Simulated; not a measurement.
Structures of equal composition on the (000-1) surface of wurtzite GaN (N plane on top): 2x2 Si adatom at H3; 2x2 Si adatom at T4. The slabs share one bottom face, and each structure is named by its start. These are constructed structures in small cells; real faces may alloy, dewet or reconstruct in larger ones, and not all known structures of the face are among them. Slabs of about 14 Å with all that they carry, Fermi-Dirac smearing of 0.025 eV. Bottom of the slabs: H caps. Relaxed from the named starts with such symmetry as they have, on meshes of like density; energies extrapolated to zero smearing; no spin-orbit coupling, no U. Spin-polarised runs, if any, are marked in brackets, and their order is one that fits the cell; the others ran without spin. Where a second, spin-polarised start was run, the lower counts.

Host crystal: wurtzite GaN, with a band gap (PBE, scalar-relativistic without spin-orbit coupling).

Computed with r2SCAN, at the PBE geometry (plane waves to 500 eV, PAW).

Q: Put the candidates in order of energy per 1x1 cell, lowest first, for r2SCAN, at the PBE geometry.

A: 2x2 Si adatom at H3 (0.000 eV [spin, 1.0 μB a 2x2 cell], gap 1.11 eV on the mesh), 2x2 Si adatom at T4 (0.251 eV [spin, 1.0 μB a 2x2 cell], gap 1.04 eV on the mesh)
